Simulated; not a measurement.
**TaN under a change: x(Nb) = 0.25, 8 atoms, Cmmm**

Take TaN in the rock salt structure (space group Fm-3m, No. 225; a = 4.396 Å) as the base.

The other end (x = 1) is NbN in the rock salt structure (space group Fm-3m, No. 225): 10.73 Å³/atom, gap zero.

One thing is altered: Nb replaces 25.0 % of the Ta, ordered in a cell of 8 atoms (starting symmetry Cmmm) and fully relaxed.

Method: r2SCAN (PAW, scalar-relativistic without spin-orbit coupling). Settings: 9×9×15 k-points, 0.05 eV Fermi–Dirac smearing, for the changed cell.

```json
[
 {"quantity": "volume per atom", "base": "10.62 Å³", "changed": "10.66 Å³", "shift": "+0.04 Å³"},
 {"quantity": "shortest interatomic distance", "base": "2.198 Å", "changed": "2.169 Å", "shift": "-0.0295 Å"},
 {"quantity": "band gap", "base": "zero", "changed": "zero", "shift": "–"},
 {"quantity": "deviation of the volume from the linear (Vegard-type) interpolation", "base": "–", "changed": "+0.1 %", "shift": "–"},
 {"quantity": "mean first-shell distances", "base": "–", "changed": "Ta–N 2.190 Å (end compound 2.198 Å), Nb–N 2.233 Å (end compound 2.206 Å)", "shift": "–"}
]
```

Final structure:

```
CELL_PARAMETERS angstrom
      3.11008    -4.40143     0.00000
      3.11008     4.40143     0.00000
      0.00000     0.00000     3.11446
ATOMIC_POSITIONS crystal
  N  0.75362 0.24638 0.00000
  N  0.24265 0.24265 0.50000
  N  0.75735 0.75735 0.50000
  N  0.24638 0.75362 0.00000
  Ta 0.00000 0.00000 0.00000
  Ta 0.50000 0.00000 0.50000
  Ta 0.00000 0.50000 0.50000
  Nb 0.50000 0.50000 0.00000
```

Cost of the whole job for the changed cell (relaxation, final SCF and bands): about 7 core-minutes (a rough figure).

Each cell is one ordered arrangement of few atoms, which overstates ordering effects compared with a random alloy. Whether these cells are dynamically stable was not tested. All final runs are without spin polarisation. This is not the structure that TaN has at room temperature and ambient pressure.
